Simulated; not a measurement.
A periodic model of amorphous Al28O44Si:

```
CELL_PARAMETERS angstrom
      9.31406     0.00000     0.00000
      0.00000     9.31406     0.00000
      0.00000     0.00000     9.31406
ATOMIC_POSITIONS crystal
  Al 0.63768 0.69455 0.10711
  Al 0.80808 0.99748 0.13067
  Al 0.12102 0.56846 0.74875
  Al 0.13060 0.63199 0.31081
  Al 0.28251 0.87156 0.55380
  Al 0.55955 0.64758 0.57148
  Al 0.33981 0.16031 0.71698
  Al 0.73472 0.25391 0.92821
  Al 0.66954 0.36319 0.65645
  Al 0.48614 0.49915 0.25169
  Al 0.83718 0.76656 0.87261
  Al 0.51753 0.18187 0.41686
  Al 0.22997 0.67379 0.05006
  Al 0.66164 0.92138 0.37531
  Al 0.92227 0.49607 0.04925
  Al 0.49843 0.01495 0.00094
  Al 0.57230 0.92760 0.69906
  Al 0.07263 0.98972 0.02496
  Al 0.07414 0.35028 0.44485
  Al 0.29236 0.23322 0.21046
  Al 0.80719 0.26926 0.33192
  Al 0.43324 0.47540 0.87539
  Al 0.99618 0.77078 0.57634
  Al 0.79280 0.59197 0.40560
  Al 0.33432 0.45139 0.53996
  Al 0.34211 0.89357 0.21328
  Al 0.06756 0.04273 0.38565
  Al 0.84168 0.10050 0.59884
  O  0.96114 0.69033 0.74884
  O  0.09072 0.14358 0.91685
  O  0.90549 0.91624 0.96883
  O  0.60042 0.36443 0.84377
  O  0.19800 0.34552 0.09659
  O  0.20715 0.47180 0.37716
  O  0.41371 0.26110 0.56771
  O  0.30455 0.68992 0.23046
  O  0.67503 0.09154 0.01151
  O  0.48370 0.54356 0.05624
  O  0.03132 0.43349 0.88874
  O  0.95727 0.95209 0.54477
  O  0.49342 0.83908 0.07756
  O  0.35357 0.07785 0.11624
  O  0.82979 0.32971 0.07928
  O  0.99460 0.03289 0.19944
  O  0.67136 0.28711 0.47245
  O  0.45430 0.81282 0.60679
  O  0.73770 0.09608 0.29056
  O  0.17916 0.71646 0.60371
  O  0.30624 0.30737 0.84421
  O  0.47055 0.04852 0.81162
  O  0.06043 0.60593 0.12976
  O  0.79035 0.62933 0.99594
  O  0.20536 0.86141 0.04504
  O  0.73122 0.84099 0.20577
  O  0.67003 0.56313 0.25268
  O  0.96956 0.68366 0.41041
  O  0.14808 0.41938 0.62302
  O  0.20553 0.90106 0.37182
  O  0.94534 0.19704 0.46680
  O  0.72568 0.53142 0.58881
  O  0.79935 0.22469 0.73967
  O  0.45981 0.55258 0.43311
  O  0.44919 0.52651 0.68884
  O  0.90971 0.42975 0.35158
  O  0.69035 0.75487 0.46682
  O  0.18148 0.19865 0.36054
  O  0.67622 0.81501 0.79842
  O  0.47835 0.99351 0.35719
  O  0.66846 0.02289 0.56300
  O  0.45843 0.30561 0.27137
  O  0.23512 0.03148 0.63678
  O  0.26144 0.59353 0.88257
  Si 0.14964 0.30502 0.93555
```

Methods: PBE, scalar-relativistic without spin-orbit coupling; r2SCAN, scalar-relativistic without spin-orbit coupling; HSE06, scalar-relativistic without spin-orbit coupling. Neutral PBE cell, which sets geometry, pressure and energy: sampling: a 2×2×2 Γ-centred mesh; Fermi-Dirac width 0.02 eV; no spin polarisation. Exact exchange is cut at the faces of this 9 Å cell, which leaves hybrid gaps a finite-size error.

It comes from a melt-quench run on a machine-learned potential (CHGNet), relaxed afterwards by DFT. O atoms were pushed apart during the dynamics, to hinder bonds among them. The hot cell started wider than the set density and was brought back towards it in steps. It is the lowest in DFT energy of 2 quenches. It is a model cell: composition and starting density were chosen by hand, and all elements were melted together. No dispersion term was used. The simulated quench is rapid and tends to freeze in more defects than a deposited or slowly cooled glass has. A cell of this size samples the disorder only roughly. The volume was held where the preparation left it.

Give the pressure, the energy against reference phases and the spacing of the highest filled and lowest empty levels.


- Pressure on a 2×2×2 Γ-centred mesh: -11.0 kbar
- Largest force and stress component on that mesh (the relaxation ran on the zone centre alone): 0.05 eV/Å and 2.4 GPa
- Energy relative to corundum + alpha cristobalite (lowest mix at this level among the phases computed, not always the ambient ones): 0.179 eV/atom
- Level gap on a 2×2×2 Γ-centred mesh (PBE): 3.50 eV
- Level gap at the zone centre (PBE): 3.53 eV
- Level gap at the zone centre (r2SCAN): 4.19 eV
- Level gap at the zone centre (HSE06): 5.25 eV
- Distance between the nearest levels spread over more than a fifth of the atoms or a third of the atoms of their main element (six at least) (PBE, zone centre): 3.80 eV

At PBE and the zone centre, how localised are the states just below and above the Fermi level (participation number: the atoms over which a state spreads)?

The highest filled state is spread over 5.6 atoms' worth, largest on O41, with weights by element (charge in smoothed Voronoi cells) O 0.95, Al 0.05, Si 0.00. The lowest empty state is spread over 65.7 atoms' worth, largest on Al28, with weights by element (charge in smoothed Voronoi cells) O 0.58, Al 0.41, Si 0.01.

At PBE the levels at the filled edge of the gap are localised (band-tail or defect states), and the nearest spread-out levels lie 3.8 eV apart at the zone centre.

Cut-offs for bonds: Al-Al 2.66 Å, Al-O 2.20 Å, Al-Si 2.55 Å, O-O 1.58 Å, O-Si 2.12 Å, Si-Si 2.60 Å. Two cations that share two anions don't count as bonded, nor two that share one unless they lie closer than Al-Al 2.59 Å, Al-Si 2.48 Å, Si-Si 2.38 Å.

Added carriers, by PBE, scalar-relativistic without spin-orbit coupling run with an electronic-structure code on the zone centre alone. Charged cells keep the cell fixed and stand in a uniform background, with no image correction, at a width of 0.01 eV; where the count is odd the moment is locked at 1 μB, unless the neutral cell bore moments. Each starts from the undistorted neutral geometry alone. PBE's self-interaction favours spread-out carriers, so it can miss traps that a hybrid finds.

What happens at PBE when the cell takes an extra electron and the atoms relax?

Relaxation lowers the charged cell by 0.02 eV. The largest moves are Al28 0.15 Å, Al21 0.11 Å, O69 0.10 Å, Al12 0.09 Å. The level that holds the added charge spreads over 58.1 atoms' worth, most on Al28 (weight 0.06): a carrier spread over the cell. No bond crosses its cut-off with a change of over 0.15 Å (metal-metal contacts aside). Made neutral again at that geometry, the cell lies +0.04 eV from the neutral start.

What happens at PBE when the cell takes a hole and the atoms relax?

Relaxation lowers the charged cell by 0.22 eV. The largest moves are O54 0.23 Å, Al10 0.19 Å, Al1 0.19 Å, Al12 0.18 Å. The level that was emptied spreads over 3.0 atoms' worth, most on O54 (weight 0.41): a localised (trapped) carrier, which neighbours of that atom can share. Bonds formed: Al10-O36. Made neutral again at that geometry, the cell lies +1.14 eV from the neutral start.
